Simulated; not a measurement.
Start from NbN in the rock salt structure (space group Fm-3m, No. 225; a = 4.4213 Å).

(Cell as relaxed with PBE.)

Levels (PAW): PBE (420 eV, scalar-relativistic without spin-orbit coupling); r2SCAN (500 eV, no spin-orbit coupling).

Each level relaxes its own structure.

```tsv
base	PBE	r2SCAN
volume per atom	10.80 Å³	10.73 Å³
lattice parameter a	442.1 pm	441.1 pm
band gap	zero	zero
```

Perturbation: a negative pressure, −1 GPa.

| quantity | PBE | r2SCAN |
|---|---|---|
| volume per atom | 10.84 Å³ | … |
| band gap | zero | … |

### Question
Given the PBE results, estimate those of r2SCAN.

### Answer

- volume per atom, r2SCAN: 10.76 Å³
- band gap, r2SCAN: zero

PBE's volume per atom lies 0.08 Å³ above r2SCAN's (0.7 %); the two agree on the band gap. Neither level is exact; r2SCAN is the comparison here, not a measurement.

Load acts through the strain it causes; cell and atoms are relaxed under it. No phonon test of stability was made. The final runs are not spin-polarised.
